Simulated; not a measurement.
Starting structure for the (111) surface of silicon, C on one of 1 surface atoms, no caps (bottom of the slab: built like the top, H on every dangling bond, free).

```yaml
crystal:
  lattice:
    - [3.86787, 0.00000, 0.00000]
    - [-1.93394, 3.34968, 0.00000]
    - [0.00000, 0.00000, 28.00000]
  atoms:
    - { symbol: Si, position: [0.00000, 0.00000, 0.34315] }
    - { symbol: Si, position: [0.33333, 0.66667, 0.37134] }
    - { symbol: Si, position: [0.33333, 0.66667, 0.45594] }
    - { symbol: Si, position: [0.66667, 0.33333, 0.48413] }
    - { symbol: Si, position: [0.66667, 0.33333, 0.56873] }
    - { symbol: Si, position: [0.00000, 0.00000, 0.59692] }
    - { symbol: Si, position: [0.00000, 0.00000, 0.68151] }
    - { symbol: C, position: [0.33333, 0.66667, 0.70971] }
    - { symbol: H, position: [0.00000, 0.00000, 0.29029] }
```

The numbers are results of PBE (plane waves to 420 eV, PAW), not measurements.

Slab: 9 atoms, 11.7 Å thick at the start with caps and adatoms (thin: gaps and levels are the slab's own); k 9x9x1, smearing 0.025 eV, dipole-corrected; 2 atoms held, the rest relaxed; held to the start's symmetry, so lower structures may exist; spin-polarised, no spin-orbit, no U. Held atoms (counted from 1): 4, 5.

Which atoms move most when this structure relaxes, how far, and what energy is gained?

the energy falls by 0.82 eV. In PBE it lies 0.31 eV a 1x1 cell over the lowest computed structure of the same composition (C on one of 1 atoms under the surface, no caps). Moves over a fifth of the largest (Å, atoms counted from 1):

```json
[
 {"atom": "C8", "Δx": "0.00", "Δy": "0.00", "Δz": "-0.57"}
]
```

Path of the relaxation:

| step | E − E_final (eV) | largest force component (eV/Å) |
|---|---|---|
| 1 | 0.819 | 3.009 |
| 2 | 0.185 | 1.236 |
| 3 | 0.035 | 0.413 |
| 4 | 0.000 | 0.019 |
| 5 | 0.000 | 0.019 |
